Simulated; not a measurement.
Start from PbSe in the rock salt structure (space group Fm-3m, No. 225).

```xyz
2
Lattice="0.0000 3.0204 3.0204 3.0204 0.0000 3.0204 3.0204 3.0204 0.0000" Properties=species:S:1:pos:R:3 pbc="T T T"
Pb     0.0000     0.0000     0.0000
Se     3.0204     3.0204     3.0204
```

Cartesian axes are those of the cell as printed.

Calculations: LDA (plane waves to 420 eV, PAW, scalar-relativistic without spin-orbit coupling).

Base values:

| Item | Value |
|---|---|
| Pressure | 0.0 GPa |
| Valley order | L along ⟨111⟩ 0.05 eV; a point along ⟨110⟩, about 0.6 Å⁻¹ from Γ 0.94 eV |
| Shortest interatomic distance | 302.0 pm |

Perturbation: biaxial strain −0.50 %, plane normal [001], relaxed out of plane (Cartesian); in-plane vectors clamped, the third vector and the atoms free.

Task: How does this affect the pressure, valley order, energy relative to the base and shortest interatomic distance?

Result: The pressure (mean of the normal stresses, compression positive) goes from zero to 0.6 GPa; the valley order (the lowest conduction-band minima on the path, energy above the VBM, named in the base's zone) becomes L along [1-1-1] 0.01 eV; a point along [1-10], about 0.6 Å⁻¹ from Γ 0.91 eV (base: L along ⟨111⟩ 0.05 eV; a point along ⟨110⟩, about 0.6 Å⁻¹ from Γ 0.94 eV); the energy grows by 0.7 meV/atom; the shortest interatomic distance decreases by 1.5 pm to 300.5 pm.

With Pb present, leaving out spin-orbit coupling can change the band edges. Whether these cells are dynamically stable was not tested. The final runs are not spin-polarised. The L minima lie above the VBM by no more than the smearing width (0.05 eV). The four L valleys stay equivalent by symmetry under this strain.

The program is an electronic-structure code.
